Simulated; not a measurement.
Start from W in the bcc (W type) structure (space group Im-3m, No. 229).

```
CELL_PARAMETERS angstrom
     -1.59176     1.59176     1.59176
      1.59176    -1.59176     1.59176
      1.59176     1.59176    -1.59176
ATOMIC_POSITIONS crystal
  W  0.00000 0.00000 0.00000
```

Cartesian axes are those of the cell as printed.

All numbers come from PBE, spin-orbit coupling left out.

Base values:

```
Item                             Value
-----------------------------  -------
Shortest interatomic distance  2.757 Å
```

Perturbation: a free-standing slab of 7 layers (7 atoms, 1 a layer) is cut normal to [110], with 15 Å of vacuum and the in-plane cell held at bulk.

Problem. How does this affect the excess energy per area of both faces?

Solution. The excess energy per area of both faces (slab less bulk energy over the cell's area: twice a surface energy) comes out as 6.6 J/m² (uncertain by up to 0.2 J/m²).

Problem. Predict the new change of the spacing d12 from its bulk value of 2.251 Å.

Solution. The change of the spacing d12 from its bulk value of 2.251 Å comes out as -3.6 %.

Problem. Estimate the effect on the change of the spacing d23 from its bulk value of 2.251 Å.

Solution. The change of the spacing d23 from its bulk value of 2.251 Å is +0.3 %.

Problem. What happens to the shortest interatomic distance?

Solution. The shortest interatomic distance falls by 0.066 Å to 2.691 Å.

Slab and bulk use different k-meshes, which limits the precision of the excess energy. No phonon test of stability was made. The final runs are not spin-polarised.
